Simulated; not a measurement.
A stack in vacuum: BP-ML (1×1) on MoS2 (1×1), started at antiparallel, shifted by (1/3,2/3) (MoS2 trigonal-prismatic (1H); BP-ML is planar boron phosphide; facing P atop S, held by symmetry; BP-ML a predicted or substrate-bound sheet, here free; layers strained to one cell).

Values marked by level come from PBE+D3(BJ) (plane waves to 420 eV, PAW); PBE+D3(BJ) with spin-orbit coupling (plane waves to 420 eV, PAW); HSE06 (plane waves to 420 eV, PAW). Geometries and values that name no level are of the first. Values not marked SOC have no spin–orbit coupling; the runs are not spin-polarised; PBE gaps are too small against experiment. Its k-point mesh 12×12×1, Fermi–Dirac width 0.01 eV. HSE06 ran on meshes of its own (9×9×1); its edges and gaps are taken over the mesh and over extra points off it, mostly where PBE has its edges. A dipole correction is on.

Q: Predict its spacing, binding, gap and band alignment.

A: 
```
Property                                                                                                          Result
---------------------------------------------------------------------------------------------------  -------------------
gap between facing atomic planes                                                                                  3.54 Å
step of the vacuum level across the stack (top less bottom)                                                     -0.15 eV
in-plane strain of BP-ML against the same sheet relaxed alone                                                     -1.6 %
interaction energy of the frozen layers                                                                     -20.2 meV/Å²
interaction energy without the D3 term at this geometry                                                      +4.4 meV/Å²
PBE gap over the mesh and listed points off it                                                           0.76 eV, direct
valence and conduction edges under the vacuum level of the lower face                                   5.20 and 4.44 eV
HSE06 gap at the same geometry                                                                                   1.15 eV
PBE+SOC gap at the same geometry                                                                                 0.76 eV
valence and conduction offsets, upper less lower, from the shift of the potential inside the sheets   +0.71 and -0.24 eV
pair of offsets from the separate layers' vacuum levels                                               +0.90 and -0.04 eV
alignment                                                                                            type I (straddling)
```
